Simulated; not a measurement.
Subject: the formation energy of the neutral Ca_i in GaN (wurtzite, P6₃mc). Reaction: 36 GaN (wurtzite) + Ca (fcc) → cell A.

Cell A: a supercell of 72 sites of GaN (wurtzite, P6₃mc) with Ca off the lattice sites (6 N at 2.16–2.45 Å and 3 Ga at 2.42 Å); partly filled levels with PBE (Ca_i is a double donor, whose electrons can go into the conduction band); spin state with PBE: run without spin, k-point mesh 3×3×2.
```
CELL_PARAMETERS angstrom
      9.65512     0.00000     0.00000
     -4.82756     8.36158     0.00000
      0.00000     0.00000    10.48631
ATOMIC_POSITIONS crystal
  Ga 0.22163 0.10993 0.24783
  Ga 0.08036 0.20685 0.48006
  N  0.22313 0.11293 0.43801
  N  0.11019 0.22176 0.18959
  Ga 0.21505 0.09676 0.76109
  Ga 0.10965 0.22149 0.00146
  N  0.22138 0.10942 0.94421
  N  0.10485 0.21909 0.68863
  Ga 0.22163 0.44504 0.24783
  Ga 0.11104 0.55562 0.49985
  N  0.22313 0.44354 0.43801
  N  0.11053 0.55614 0.18969
  Ga 0.21505 0.45162 0.76109
  Ga 0.10956 0.55711 0.00276
  N  0.22138 0.44529 0.94421
  N  0.10953 0.55713 0.68777
  Ga 0.22241 0.77787 0.25015
  Ga 0.11104 0.88875 0.49985
  N  0.22255 0.77794 0.43828
  N  0.11053 0.88773 0.18969
  Ga 0.22226 0.77780 0.75027
  Ga 0.10956 0.88578 0.00276
  N  0.22124 0.77729 0.93753
  N  0.10953 0.88573 0.68777
  Ga 0.55796 0.10870 0.24069
  Ga 0.45982 0.20685 0.48006
  N  0.56467 0.10199 0.42817
  N  0.44491 0.22176 0.18959
  Ga 0.55702 0.10965 0.75112
  Ga 0.44517 0.22149 0.00146
  N  0.55563 0.11104 0.93804
  N  0.44758 0.21909 0.68863
  Ga 0.55674 0.44504 0.24783
  Ga 0.45982 0.58631 0.48006
  N  0.55374 0.44354 0.43801
  N  0.44491 0.55648 0.18959
  Ga 0.56991 0.45162 0.76109
  Ga 0.44517 0.55701 0.00146
  N  0.55725 0.44529 0.94421
  N  0.44758 0.56182 0.68863
  Ga 0.55796 0.78259 0.24069
  Ga 0.44272 0.88803 0.50041
  N  0.56467 0.79602 0.42817
  N  0.44205 0.88769 0.18349
  Ga 0.55702 0.78070 0.75112
  Ga 0.44311 0.88822 0.99693
  N  0.55563 0.77792 0.93804
  N  0.44441 0.88887 0.68742
  Ga 0.88407 0.10870 0.24069
  Ga 0.77864 0.22394 0.50041
  N  0.87065 0.10199 0.42817
  N  0.77897 0.22461 0.18349
  Ga 0.88597 0.10965 0.75112
  Ga 0.77844 0.22356 0.99693
  N  0.88875 0.11104 0.93804
  N  0.77779 0.22225 0.68742
  Ga 0.88880 0.44426 0.25015
  Ga 0.77791 0.55562 0.49985
  N  0.88873 0.44412 0.43828
  N  0.77894 0.55614 0.18969
  Ga 0.88887 0.44441 0.75027
  Ga 0.78089 0.55711 0.00276
  N  0.88938 0.44543 0.93753
  N  0.78094 0.55713 0.68777
  Ga 0.88880 0.77787 0.25015
  Ga 0.77864 0.88803 0.50041
  N  0.88873 0.77794 0.43828
  N  0.77897 0.88769 0.18349
  Ga 0.88887 0.77780 0.75027
  Ga 0.77844 0.88822 0.99693
  N  0.88938 0.77729 0.93753
  N  0.77779 0.88887 0.68742
  Ca 0.33333 0.33333 0.59240
```

Reference: GaN (wurtzite, P6₃mc), 72 atoms in the cell, the relaxed perfect crystal repeated, atoms not moved again, k-point mesh 3×3×2 on the run's own vectors.

Reference: Ca (fcc, Fm-3m), 1 atom in the cell, k-point mesh 18×18×18 on the run's own vectors. Conventional cell: a = 5.5264 Å, b = 5.5264 Å, c = 5.5264 Å, α = 90.00°, β = 90.00°, γ = 90.00°.

Computed with an electronic-structure code (plane waves, PAW), the program's default PAW set, cutoff 420 eV. The structures are at rest with PBE, within the held lattices; other levels are single points on them. HSE06 runs on coarser k-point meshes, mended by the PBE difference between the two meshes. Some cells are metallic or hold partly filled levels, where a hybrid on a coarse mesh is less sure. Neutral cells; Fermi-Dirac smearing of at most 0.10 eV in the solids, energies taken to zero width. The lattices are those relaxed with PBE, so at other levels the solids can be strained, which adds to the spread. Larger cells are relaxed from a start prepared with the learned potential CHGNet, on a coarser mesh till forces fall under 0.03 eV/Å, which some starts already meet. A dispersion term (D3(BJ), or D4 for r2SCAN) was computed beside these levels and is taken off wherever the name lacks it. Nuclei at rest; no vibrational terms. Cells are local rest points, mostly with their start's symmetry. No correction for cell size or band filling. In so small a cell, two donor electrons can fill the conduction band well above its edge, which can raise the formation energy far above that of a lone defect, by an eV or more. The values are for this cell, not the dilute limit. The value holds for the reservoirs listed; other chemical potentials shift it.

Question: Predict the value from PBE.

Answer: 7.11 eV, for 36 GaN (wurtzite) + Ca (fcc) → cell A.

Question: What do the other levels give, and how wide is the spread?

Answer: 
```csv
Level,value (eV),less PBE
HSE06,7.93,0.82
```

The levels shown span 0.82 eV, from PBE (7.11) to HSE06 (7.93).

The program is a code for electronic structure.
